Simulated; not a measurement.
# TcAgO4 (I4₁/a, No. 88; start COD 2013356): properties by level of theory

```csv
level (code),lattice parameter a (Å),c axis length (Å),band gap (eV)
PBEsol,5.266,11.369,1.56
r²SCAN,5.291,11.594,1.82
r²SCAN+rVV10,5.232,11.502,1.56
```

Computed values are for a static lattice. Levels without +SOC have no spin–orbit coupling; where heavier elements are present it shifts gaps, mostly down, and can invert bands.  r²SCAN+rVV10: the relaxation could not lower the start's symmetry, so the cell can be a saddle point above a distorted one. The lattice parameters are each level's own relaxed ones. The PBEsol and r²SCAN band gaps are at the measured cell, the r²SCAN+rVV10 gap at that level's own relaxed cell, so its difference from the other gaps comes partly from the cell. Cutoffs differ between the levels. The program's density-functional and Hartree–Fock values are scalar-relativistic unless marked +SOC, with PAW data made under PBE.

Caveats: the relaxation could not lower the start's symmetry, so the cell can be a saddle point above a distorted one (PBEsol, r²SCAN, r²SCAN+rVV10). The program's density-functional and Hartree–Fock values are scalar-relativistic unless marked +SOC, with PAW data made under PBE.

Computed values are for the static lattice.

The program is an electronic-structure code.
